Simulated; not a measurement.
zinc blende InAs, (001) cell, strained to GaAs +3.0% (held in plane at the lattice of GaAs strained by +3 %): strain -4.32 and -4.32 % in plane, +4.42 % along the normal after relaxing.

```yaml
crystal:
  lattice:
    - [4.18609, 0.00000, 0.00000]
    - [0.00000, 4.18609, 0.00000]
    - [0.00000, 0.00000, 6.46067]
  atoms:
    - { symbol: In, position: [0.00000, 0.00000, 0.00000] }
    - { symbol: As, position: [0.50000, 0.00000, 0.25000] }
    - { symbol: In, position: [0.50000, 0.50000, 0.50000] }
    - { symbol: As, position: [0.00000, 0.50000, 0.75000] }
```

Methods: PBE (plane waves to 420 eV, PAW); r2SCAN (plane waves to 500 eV, PAW); PBE with spin-orbit coupling (plane waves to 420 eV, PAW); HSE06 (plane waves to 420 eV, PAW); HSE06 with spin-orbit coupling (plane waves to 420 eV, PAW). Geometries and values that name no level are of the first. Values not marked SOC have no spin–orbit coupling; PBE gaps are too small against experiment. Its k-point mesh 8×8×5, Fermi–Dirac width 0.01 eV. HSE06 ran on meshes of its own (5×5×3, 4×4×3); its edges and gaps are taken over the mesh and over extra points off it, mostly where PBE has its edges.

All levels ran on one geometry.

```json
[
 {"level": "PBE", "mesh": "8×8×5", "gap (eV)": "under 0.05", "valence edge over the mean potential (eV)": "–", "conduction edge (eV)": "–"},
 {"level": "r2SCAN", "mesh": "8×8×5", "gap (eV)": "under 0.05", "valence edge over the mean potential (eV)": "–", "conduction edge (eV)": "–"},
 {"level": "HSE06", "mesh": "5×5×3", "gap (eV)": "(withheld)", "valence edge over the mean potential (eV)": "(withheld)", "conduction edge (eV)": "(withheld)"},
 {"level": "PBE+SOC", "mesh": "8×8×5", "gap (eV)": "under 0.05", "valence edge over the mean potential (eV)": "–", "conduction edge (eV)": "–"},
 {"level": "HSE06+SOC", "mesh": "4×4×3", "gap (eV)": "(withheld)", "valence edge over the mean potential (eV)": "–", "conduction edge (eV)": "–"}
]
```

Question: Some entries are withheld; supply them.

Answer: 
- HSE06, gap (eV): 0.18
- HSE06, valence edge over the mean potential (eV): 1.83
- HSE06, conduction edge (eV): 2.01
- HSE06+SOC, gap (eV): 0.08
